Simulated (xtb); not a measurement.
xtb 6.7.1, GFN2-xTB: Ta(NtBu)(NEtMe)3 (CC[N](C)[Ta](=[N]C(C)(C)C)([N](C)CC)[N](C)CC), 51 atoms. The geometry is a generated start, not checked to be a minimum at this level.

| Quantity | Result |
|---|---|
| method | GFN2-xTB |
| --acc | 1 (default) |
| --etemp (K) | 300 (default) |
| detailed input (--input) | none: ANC optimiser, Lindh (1995) Hessian, microcycle=20, maxdispl=1.0, hlow=0.01 (default) |
| basis functions | 111 |
| valence electrons | 110 |

Charge 0 and multiplicity 1 are set for this test and not shown to be the ground state.

The structure is relaxed from this start with --opt LEVEL for the levels crude, sloppy, loose, lax, normal, tight, vtight, extreme, once each. Up to the end of the extreme run atoms move by at most 1.2 Å along an axis.

### Question
Which level is enough to come within 20 meV of the tightest end point?

### Answer
normal: 40 cycles against 185, ending 8.4 meV above.

| level | cycles | energy above the extreme run (meV) | gradient norm (eV/Å) |
|---|---|---|---|
| crude | 1 | 43 | 0.075 |
| sloppy | 1 | 43 | 0.075 |
| loose | 1 | 43 | 0.075 |
| lax | 1 | 43 | 0.075 |
| normal | 40 | 8.4 | 0.032 |
| tight | 94 | 1.5 | 0.0050 |
| vtight | 122 | 0.55 | 0.0030 |
| extreme | 185 | — | 0.0024 |
